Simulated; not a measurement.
MoSe₂ (model structure, started from the 3R-MoS2 type, R3m, No. 160, 3 atoms in the cell), treated with PBEsol (PAW).

Run with plane-wave cutoff 500 eV, 14×14×14 k mesh, Fermi–Dirac smearing 0.05 eV, no spin polarisation, scalar-relativistic PAW data made under PBE.

Cell (relaxed at this level):

Space group R3m, hexagonal axes (No. 160); a = b = 3.2720 Å, c = 19.6916 Å, α = β = 90.00°, γ = 120.00°

```tsv
atom	site	symmetry	x	y	z
Mo	3a	3m	0.0000	0.0000	0.0000
Se	3a	3m	0.0000	0.0000	0.2489
Se	3a	3m	0.0000	0.0000	0.4178
```
(The calculation used a cell of 3 atoms; values per cell refer to that cell.)

Problem. Estimate the band gap that the calculation returns.

Solution. 
* **band gap**: 0.95 eV (on the SCF k mesh)

Note: the relaxation could raise the start's symmetry but not lower it, so the cell can be a saddle point; the cell has widely spaced layers and the level no dispersion term, so their spacing and the moduli can rest on weak binding.

Spin–orbit coupling is not included.

Computed values are for the static lattice.

The result took roughly 4 core-minutes.

A model structure was made by putting elements into a prototype or built by hand; it is no filed structure, need not be a known phase, and can be a saddle point held by its symmetry.

The program is an electronic-structure code.
